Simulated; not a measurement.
System: 1T (CdI2-type) MgBr2. Method: PBE-D4 (plane waves, PAW).

Run with plane-wave cutoff 500 eV, scalar-relativistic PAW data made under PBE.

Computed at the level's own relaxed cell.

Give the computed volume per atom, lattice parameter a and lattice parameter c.


- volume per atom = 26.76 Å³/atom
- lattice parameter a = 3.828 Å
- lattice parameter c = 6.324 Å

Computed values are for the static lattice.

Computing time: about 30 core-seconds (a rough figure).
